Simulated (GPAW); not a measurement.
GPAW 25.7.0 runs on several systems. Levels: (1) DFT, PBE, plane waves, PAW datasets of gpaw-data 1.0.1; (2) DFT, PBE, real-space grid, PAW datasets of gpaw-data 1.0.1. Common settings: task = scf, xc = PBE, kpts.gamma = true, occupations.name = fermi-dirac, convergence.density (electrons an electron) = 1e-05, maxiter = 150, parallel.kpt = 2, parallel.band = 1, parallel.domain = 1, parallel.sl_auto = false, parallel.augment_grids = true, eigensolver.name = dav (default), eigensolver.niter = 2 (default), mixer.backend = pulay (default), convergence.eigenstates (eV² an electron) = 4e-08 (default), convergence.energy (eV an electron) = 0.0005 (default).

One run each, counts alone.

```csv
no.,system,kind,level,mode.name,mode.ecut,kpts.size,occupations.width,h,cell edges (Å),k-points after symmetry,bands,electrons,layout,SCF iterations
1,"Bi2Se3, primitive cell, atoms displaced (from the phase in space group 166, mp-541837) (Se3Bi2), 5 atoms","compound, bulk",(1),pw,350 eV,4×4×4,0.02 eV,not set,10.3×10.3×10.3,36,30,48,2 ranks,25
2,"KTaO3 (from the phase in space group 221, mp-3614) (O3KTa), 5 atoms","compound, bulk",(1),pw,500 eV,4×4×4,0.001 eV,not set,4.0×4.0×4.0,10,28,40,2 ranks,23
3,"HfO2 (from the phase in space group 225, mp-550893), 3 atoms","compound, bulk",(1),pw,500 eV,6×6×6,0.001 eV,not set,3.6×3.6×3.6,16,19,24,2 ranks,19
4,"Li2Se, atoms displaced (from the phase in space group 225, mp-2286), 3 atoms","compound, bulk",(2),fd,not set,4×4×4,0.02 eV,0.2 Å,4.2×4.2×4.2,36,9,8,2 ranks,21
5,"SiMo3 (from the phase in space group 223, mp-1275) (Si2Mo6), 8 atoms","compound, bulk",(1),pw,350 eV,4×4×4,0.02 eV,not set,4.9×4.9×4.9,11,60,92,2 ranks,32
6,"Ga2O3 (from the phase in space group 167, mp-1243) (O6Ga4), 10 atoms","compound, bulk",(1),pw,500 eV,4×4×4,0.001 eV,not set,5.3×5.3×5.3,36,33,48,2 ranks,35
```

Changes, each made alone in every run:
A. eigensolver.name: dav (default) → rmm-diis; eigensolver.blocksize: not set → 1

Problem. Predict, system by system, whether each change lowers, keeps or raises the SCF iterations (bar: a quarter, and three at the least).

Solution. 
- A helps for 6 and costs for 1, 2, 3, 5; within the bar: 4. Ratios by kind (compound, bulk: 0.69 to 1.5).

```
no.  before  A (ratio)
---  ------  ---------
1        25   37 (1.5)
2        23   31 (1.3)
3        19   29 (1.5)
4        21   21 (1.0)
5        32   41 (1.3)
6        35  24 (0.69)
```

Pairs with a ratio agree in their result (bars such as 1.0 meV/atom in energy, 10 meV/Å in forces (largest component)). An iteration's cost differs between solvers, so these counts don't give the time.
